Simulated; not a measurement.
Run on GaN (F-43m, 2 atoms in the cell): zone-centre phonon calculation.

Method of the run: PBE (plane waves, PAW).

```yaml
crystal:
  lattice:
    - [0.00000, 2.24870, 2.24870]
    - [2.24870, 0.00000, 2.24870]
    - [2.24870, 2.24870, 0.00000]
  atoms:
    - { symbol: Ga, position: [0.00000, 0.00000, 0.00000] }
    - { symbol: N, position: [0.25000, 0.25000, 0.25000] }
```

Reference input (self-consistent single point, DFT, PBE, plane waves, default PAW files): basis.ecutwfc = 420 eV; kpoints.mp_grid.grid = 9 9 9; hamiltonian.xc = pbe; hamiltonian.pseudopotentials = {kind: paw} (the program's default PAW files); scf.occupations.method = fermi_dirac; scf.occupations.width = 0.02 eV. This run's input differs from it in these lines:

Input:
```diff
@@ -16,7 +16,8 @@
 scf:
-  occupations: { method: fermi_dirac, width: 0.02 eV }
-output:
-  forces: true
-  eigenvalues: true
-  stress: true
+  occupations: { method: fixed }
+  convergence: { dr2_threshold: 1.0e-11 eV }
+phonons:
+  method: dfpt
+  dielectric: true
+  rigid_motions: translations
```

Output (repeated stretches shortened):

```
SCF iter   1: F=—  HF=-4167.892609 eV  |F-HF|=—  |Δ(HF+E_count)|=         —  Δρ=6.28e-4  dr2=2.81e-5  ethr=1.77e-3  ⟨swp⟩=4.2  Hψ=7469  notcnv=0  defer=196
all-band conjugate gradients solve this SCF's bands
preconditioner: auto → none
SCF iter   2: F=—  HF=-4167.892911 eV  |F-HF|=—  |Δ(HF+E_count)|=   3.03e-4  Δρ=3.33e-4  dr2=7.51e-6  ethr=1.56e-7  ⟨swp⟩=2.8  Hψ=4092  notcnv=0  defer=246
SCF iter   3: F=—  HF=-4167.892954 eV  |F-HF|=—  |Δ(HF+E_count)|=   4.22e-5  Δρ=1.35e-4  dr2=1.30e-6  ethr=4.17e-8  ⟨swp⟩=2.0  Hψ=2680  notcnv=0  defer=54
   [... lines left out ...]
SCF iter   5: F=—  HF=-4167.892962 eV  |F-HF|=—  |Δ(HF+E_count)|=   1.56e-8  Δρ=1.03e-5  dr2=1.50e-8  ethr=2.96e-10  ⟨swp⟩=2.0  Hψ=2750  notcnv=0
SCF iter   6: F=—  HF=-4167.892962 eV  |F-HF|=—  |Δ(HF+E_count)|=   2.10e-9  Δρ=7.90e-6  dr2=1.40e-8  ethr=8.36e-11  ⟨swp⟩=2.1  Hψ=2747  notcnv=0
SCF iter   7: F=—  HF=-4167.892962 eV  |F-HF|=—  |Δ(HF+E_count)|=   3.98e-9  Δρ=5.30e-7  dr2=2.27e-11  ethr=7.76e-11  ⟨swp⟩=2.0  Hψ=1960  notcnv=0
SCF iter   8: F=-4167.892962 eV  HF=-4167.892962 eV  |F-HF|=0.00e0  |Δ(HF+E_count)|=  2.73e-11  Δρ=3.70e-8  dr2=1.64e-13  ethr=1.00e-12  ⟨swp⟩=6.7  Hψ=8071  notcnv=0
SCF 1 converged in 8 iterations: F = -4167.892962 eV  dr2 = 1.64e-13
DFPT response loops at Γ: preconditioner auto → none (the input reference at scf.mixing.eps_inf says where Resta's filter doesn't serve); β = 0.50 …
── the response to a field inside a basis, on 10×10×10 k-points: an SCF that follows is theirs, and a resumed run solves both again ──
Crystal: 2 atoms, lattice volume = 22.742 Å³
Bands: 10, of which v1, the nominal top of the filled ones, is band 9 counted from 1 (8 counted from 0)
k-points: 110 of 1000 (irreducible under 6 space group operations, time reversal used)
Initial density: handed on by an earlier stage of this run
Initial wavefunctions: pseudopotential atomic-orbital guess (no wavefunctions were taken with the density)
Eigensolver: Dense (110 Hₖ)
   [... lines left out ...]
WARN: field response: ε∞ stands inside a basis, on 10×10×10 points …
Free energy (F): -4167.892962 eV
Fermi energy:    9.747630 eV
   [... lines left out ...]
        719.82      1            14.0850
  optical modes at Γ + LO–TO along q̂ = [0.0000, 1.0000, 0.0000]:
      ω (cm⁻¹)  modes    IR ((D/Å)²/amu)
        543.33      2            28.1700
        719.82      1            14.0850
  optical modes at Γ + LO–TO along q̂ = [0.0000, 0.0000, 1.0000]:
      ω (cm⁻¹)  modes    IR ((D/Å)²/amu)
        543.33      2            28.1700
        719.82      1            14.0850
```

The run's two self-consistent calculations, the second on the 10×10×10 mesh of the field response, took 15 iterations in all.

Summary of the result:
- Free energy E − TS (on the zero of these files) = -4167.8930 eV
- Top of the valence band (on the code's own zero) = 9.75 eV
- Gap on the k-point mesh = 1.76 eV
- Zone-centre frequencies (cm⁻¹; negative means imaginary) = 0, 0, 0, 543, 543, 543
- ε∞ from the field response on 10×10×10 k-points, with an estimated mesh error of about 0.02 (xx, yy, zz) = 5.93, 5.93, 5.93
- Born charges at this mesh (mean of the diagonal, e) = Ga 2.67, N -2.67

The starting cell has typed, rounded lattice constants, without a prior relaxation at this level. Its lattice was rescaled by up to half a per cent. The frequencies listed for the zone centre hold no LO-TO term.

Cost on one core of a shared machine: roughly 50 s.
